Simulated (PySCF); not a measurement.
PySCF 2.14.0, B3LYP/def2-svp: Cd(Cl)(OMe)(OH2)2 (C[O][Cd](<-[OH2])(<-[OH2])[Cl]), 13 atoms. The geometry is a generated start, not checked to be a minimum at this level.

```
Quantity                                            Result
-------------------------  -------------------------------
task                                   energy and gradient
method                                               b3lyp
basis                                             def2-svp
two-electron scheme            exact four-centre integrals
mf.init_guess                              minao (default)
mf.DIIS                                    CDIIS (default)
mf.diis_space                                  8 (default)
mf.grids.level                                 3 (default)
effective core potentials  those of the basis set, past Kr
basis functions                                        140
grid points                                         166296
```

```xyz
13

Cd    -0.9230     0.4888     0.7588
Cl     0.1038     1.2822     2.6490
O      0.4418    -0.5077    -0.3512
C      0.2836    -0.9341    -1.6736
H      0.2268    -0.0891    -2.3730
H      1.1620    -1.5348    -1.9392
H     -0.6106    -1.5586    -1.8043
O     -0.1529     2.6934    -0.1708
H      0.6404     2.4906    -0.6795
H      0.1526     3.0345     0.6852
O     -0.8328    -1.8191     1.6064
H     -0.3119    -1.7728     2.4192
H     -0.1798    -1.7733     0.8730
```

The reference run uses exact four-centre integrals. One run each, on a shared machine, so no times are given.

Settings tried, all else as in the reference:
- mol.max_memory = 200 MB, mf.direct_scf_tol = 1e-08, mf.conv_tol = 1e-06 Hartree
- mol.max_memory = 200 MB, mf.direct_scf_tol = 1e-10
- mol.max_memory = 200 MB, mf.direct_scf_tol = 1e-09
- mol.max_memory = 200 MB, mf.direct_scf_tol = 1e-07, mf.conv_tol = 1e-06 Hartree

Sort the settings: which keep to the reference within 1.0 meV/atom in energy, 10 meV/Å in forces (largest component), and which don't?

Within it: mol.max_memory = 200 MB, mf.direct_scf_tol = 1e-10; mol.max_memory = 200 MB, mf.direct_scf_tol = 1e-09; mol.max_memory = 200 MB, mf.direct_scf_tol = 1e-07, mf.conv_tol = 1e-06 Hartree; mol.max_memory = 200 MB, mf.direct_scf_tol = 1e-08, mf.conv_tol = 1e-06 Hartree. No setting lies outside.

```csv
setting,energy against the reference,difference in forces (largest component)
"mol.max_memory = 200 MB, mf.direct_scf_tol = 1e-10",under 0.001 meV/atom,under 0.001 meV/Å
"mol.max_memory = 200 MB, mf.direct_scf_tol = 1e-09",+0.0038 meV/atom,0.029 meV/Å
"mol.max_memory = 200 MB, mf.direct_scf_tol = 1e-07, mf.conv_tol = 1e-06 Hartree",−0.0057 meV/atom,0.41 meV/Å
"mol.max_memory = 200 MB, mf.direct_scf_tol = 1e-08, mf.conv_tol = 1e-06 Hartree",under 0.001 meV/atom,1.4 meV/Å
```

Total energies are compared; such shifts often cancel in part in energy differences. The small max_memory forces a direct SCF, where direct_scf_tol acts; the reference holds its integrals in memory. No test of the SCF solution's stability was run. Also tried and not ranked: mol.max_memory = 200 MB, mf.direct_scf_tol = 1e-08 (ended without SCF convergence in 50 cycles); mol.max_memory = 200 MB, mf.direct_scf_tol = 1e-11 (same energy as a listed run); mol.max_memory = 200 MB, mf.direct_scf_tol = 1e-12 (same energy as a listed run); mol.max_memory = 200 MB (same energy as a listed run); mol.max_memory = 200 MB, mf.direct_scf_tol = 1e-06, mf.conv_tol = 1e-06 Hartree (ended without SCF convergence in 50 cycles). The tolerance is a choice made for this comparison.
